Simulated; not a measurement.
The reference is ZrO$_{2}$ in the fluorite structure (space group Fm-3m, No. 225; a = 5.116 Å). Axes: x, y, z lie along the cube axes.

All numbers come from an electronic-structure code, PBE, PAW, cutoff 420 eV, no SOC.

One thing is altered: biaxial strain +3.19 %, plane normal [111], relaxed out of plane (Cartesian); in-plane vectors clamped, the third vector and the atoms free.

Question: Estimate the effect on the in-plane stress and energy relative to the base.

Answer: The mean in-plane stress (compression positive) comes out as -7.9 GPa; the energy goes up by 18 meV/atom.

Whether these cells are dynamically stable was not tested. This is not the structure that ZrO2 has at room temperature and ambient pressure.
